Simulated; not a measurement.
A self-consistent single point of CaSe (Fm-3m, 2 atoms in the cell) with the unnamed code.

Level of theory: PBE (plane waves, PAW; the unnamed code).

```xyz
2
Lattice="0.0000 2.9748 2.9748 2.9748 0.0000 2.9748 2.9748 2.9748 0.0000" Properties=species:S:1:pos:R:3 pbc="T T T"
Ca     0.0000     0.0000     0.0000
Se     2.9748     2.9748     2.9748
```

Reference input (self-consistent single point, DFT, PBE, plane waves, default PAW files): basis.ecutwfc = 30.9 Ry; kpoints.mp_grid.grid = 7 7 7; hamiltonian.xc = pbe; hamiltonian.pseudopotentials = {kind: paw} (the program's default PAW files); scf.occupations.method = fermi_dirac; scf.occupations.width = 0.0037 Ry. This run's input differs from it in these lines:

Unnamed-code input:
```diff
@@ -11,3 +11,3 @@
 kpoints:
-  mp_grid: { grid: [7, 7, 7] }
+  mp_grid: { grid: [6, 6, 6], shift: [0.5, 0.5, 0.5] }
 hamiltonian:
```

Log, with long lists cut:

```
SCF iter   1: F=—  HF=-7290.003044 eV  |F-HF|=—  |Δ(HF+E_count)|=         —  Δρ=5.73e-4  dr2=1.90e-4  ethr=1.77e-3  ⟨swp⟩=7.0  Hψ=2794  notcnv=0
all-band conjugate gradients solve this SCF's bands
preconditioner: auto → none
SCF iter   2: F=—  HF=-7290.002960 eV  |F-HF|=—  |Δ(HF+E_count)|=   8.42e-5  Δρ=2.97e-4  dr2=8.41e-5  ethr=7.29e-7  ⟨swp⟩=2.0  Hψ=1054  notcnv=0
SCF iter   3: F=—  HF=-7290.002986 eV  |F-HF|=—  |Δ(HF+E_count)|=   2.62e-5  Δρ=2.35e-4  dr2=4.40e-5  ethr=3.24e-7  ⟨swp⟩=2.0  Hψ=840  notcnv=0
SCF iter   4: F=—  HF=-7290.002970 eV  |F-HF|=—  |Δ(HF+E_count)|=   1.61e-5  Δρ=5.88e-5  dr2=1.42e-6  ethr=1.69e-7  ⟨swp⟩=2.9  Hψ=818  notcnv=0
iter 5 did not close the SCF: its close was put off for the readings that it lacked (scf_convergence_deferred on its scf_iter line)
SCF iter   5: F=-7290.002972 eV  HF=-7290.002972 eV  |F-HF|=1.02e-8  |Δ(HF+E_count)|=   1.41e-6  Δρ=4.03e-6  dr2=6.38e-9  ethr=5.44e-9  ⟨swp⟩=2.0  Hψ=672  notcnv=0
SCF iter   6: F=-7290.002972 eV  HF=-7290.002972 eV  |F-HF|=2.43e-9  |Δ(HF+E_count)|=   2.89e-9  Δρ=1.69e-6  dr2=2.93e-9  ethr=2.45e-11  ⟨swp⟩=2.0  Hψ=1592  notcnv=0
SCF 1 converged in 6 iterations: F = -7290.002972 eV  dr2 = 2.93e-9
Free energy (F): -7290.002972 eV
Internal energy: -7290.002972 eV  (E = F + TS)
E sigma→0 (E₀):  -7290.002972 eV
Fermi energy:    7.953919 eV
--- Forces (eV/Å), atoms counted from 1 ---
  atom   1  Ca    -0.00000000     0.00000000    -0.00000000
  atom   2  Se     0.00000000     0.00000000    -0.00000000
--- Stress (GPa, compression-positive) ---
        0.206480      -0.008187      -0.008187
       -0.008187       0.206480      -0.008187
       -0.008187      -0.008187       0.206480
  P = ⅓ Tr σ = 0.2065 GPa (2.065 kbar)
  The stress holds the Pulay correction. Without it, at fixed plane waves, as pw.x and ABINIT print it: P = 0.1997 GPa
```

The run converged in 6 iterations. Against the reference run the free energy is nearly the same (within 1 meV/atom), the pressure stays at 0.21 GPa and the gap on the mesh goes from 2.134 to 2.391 eV.

The starting cell has typed, rounded lattice constants, without a prior relaxation at this level. Its lattice was rescaled by up to half a per cent. The unnamed code's pressure includes its estimate of the finite-basis (Pulay) stress. Another mesh or the band path of this cell gives a smaller gap, so this value is not converged in the mesh.

The mesh has a lower symmetry than the crystal, so small shear stresses that the space group forbids appear. The forces stay zero, since both atoms sit on inversion centres.

The shifted mesh leaves out Γ, where the reference run has its highest filled level (6.878 eV, against 6.768 eV here). It also misses the lowest empty states: its lowest empty level is at 9.159 eV, against 9.012 eV in the reference run. Both make the gap read on it too wide.
